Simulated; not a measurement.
A 64-atom cell of B on the Al site in zinc-blende AlN, charge 0, off equilibrium (a step of a relaxation). Calculation: PBE, PAW (plane waves to 420 eV). 2×2×2 shifted k-points, no spin polarisation. The relaxation began from host sites, with small random moves. Other starts of this defect can end lower.

```
64
Lattice="8.806 0.000 0.000 0.000 0.000 -8.806 0.000 8.806 0.000" Properties=species:S:1:pos:R:3 pbc="T T T"
B      0.048    -0.018     0.031
Al    -0.034     2.238    -2.168
Al     2.215     2.221    -0.055
Al     2.260     0.008    -2.210
N      1.133     3.289    -1.052
N      1.112     1.061    -3.346
N      3.317     1.056    -1.138
N      3.309     3.300    -3.308
Al    -0.004     4.411    -0.001
Al     0.012     6.663    -2.194
Al     2.189     6.550    -0.021
Al     2.208     4.406    -2.207
N      1.081     7.757    -1.078
N      1.107     5.506    -3.297
N      3.301     5.512    -1.097
N      3.298     7.703    -3.310
Al    -0.005    -0.007    -4.405
Al     0.004     2.237    -6.653
Al     2.202     2.198    -4.395
Al     2.160    -0.043    -6.601
N      1.095     3.297    -5.500
N      1.089     1.155    -7.683
N      3.309     1.099    -5.510
N      3.306     3.296    -7.710
Al    -0.008     4.407    -4.404
Al     0.026     6.587    -6.553
Al     2.194     6.599    -4.402
Al     2.206     4.410    -6.600
N      1.089     7.671    -5.457
N      1.147     5.520    -7.672
N      3.303     5.497    -5.510
N      3.246     7.695    -7.723
Al     4.407    -0.005     0.007
Al     4.400     2.210    -2.201
Al     6.554     2.173    -0.013
Al     6.629     0.015    -2.255
N      5.503     3.295    -1.106
N      5.499     1.094    -3.298
N      7.708     1.128    -1.047
N      7.701     3.302    -3.310
Al     4.409     4.409    -0.003
Al     4.397     6.598    -2.201
Al     6.589     6.657    -0.024
Al     6.609     4.397    -2.197
N      5.487     7.649    -1.114
N      5.499     5.501    -3.309
N      7.688     5.540    -1.056
N      7.736     7.700    -3.353
Al     4.407    -0.007    -4.406
Al     4.402     2.210    -6.609
Al     6.607     2.208    -4.409
Al     6.598    -0.046    -6.566
N      5.508     3.299    -5.497
N      5.455     1.069    -7.691
N      7.703     1.092    -5.445
N      7.677     3.329    -7.660
Al     4.403     4.405    -4.412
Al     4.403     6.599    -6.612
Al     6.596     6.604    -4.401
Al     6.606     4.406    -6.613
N      5.505     7.704    -5.513
N      5.509     5.501    -7.699
N      7.705     5.509    -5.497
N      7.742     7.666    -7.679
```

Question: Which atoms (counted from 1) feel the largest forces, and how much energy is released by the end of this relaxation?

Answer: 
```json
[
 {"atom": "N22", "Fx": "-0.70", "Fy": "-2.42", "Fz": "-2.01", "size (eV/Å)": "3.22"},
 {"atom": "N64", "Fx": "0.97", "Fy": "1.96", "Fz": "-1.41", "size (eV/Å)": "2.60"},
 {"atom": "N39", "Fx": "1.14", "Fy": "-1.93", "Fz": "0.40", "size (eV/Å)": "2.28"},
 {"atom": "N13", "Fx": "-1.10", "Fy": "1.19", "Fz": "1.58", "size (eV/Å)": "2.26"},
 {"atom": "N5", "Fx": "-0.85", "Fy": "0.86", "Fz": "-1.21", "size (eV/Å)": "1.71"},
 {"atom": "Al3", "Fx": "0.37", "Fy": "-1.12", "Fz": "1.09", "size (eV/Å)": "1.61"}
]
```
Relaxation lowers the energy by 2.26 eV.
